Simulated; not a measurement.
MgTe (P6_3mc): band-edge transport data

Consider the following.

```xyz
4
Lattice="4.5765 0.0000 0.0000 -2.2883 3.9634 0.0000 0.0000 0.0000 7.4561" Properties=species:S:1:pos:R:3 pbc="T T T"
Mg     0.0000     2.6423     7.4332
Mg     2.2883     1.3211     3.7051
Te     0.0000     2.6423     2.7817
Te     2.2883     1.3211     6.5098
```

Method: r2SCAN with spin-orbit coupling, rigid bands (plane waves, PAW). Geometry: cell and atoms relaxed with r2SCAN.

```yaml
band_gap: 2.91 eV
electron conductivity mass (300 K, dilute): 0.21 (x), 0.21 (y), 0.186 (z) mₑ
hole conductivity mass (300 K, dilute): 1.28 (x), 1.28 (y), 1.01 (z) mₑ
effective density of states N_c (300 K): 2.3e18 cm⁻³
effective density of states N_v (300 K): 5.7e19 cm⁻³
density_of_states_mass_electrons: 0.20 mₑ
density_of_states_mass_holes: 1.73 mₑ
Seebeck coefficient, n-type 1e19 cm⁻³, 300 K: -115 μV/K
Seebeck coefficient, p-type 1e19 cm⁻³, 300 K: 361 μV/K
best p-type power factor at 300 K for τ = 10 fs (best axis; densities from 1e16 to 1e21 cm⁻³ tried, whether or not they can be reached): 8.0 μW/(cm·K²) at 1e20 cm⁻³
```

Rigid bands; masses and Seebeck coefficients take one relaxation time τ for all states and one kind of carrier; polarons and phonon drag are left out.
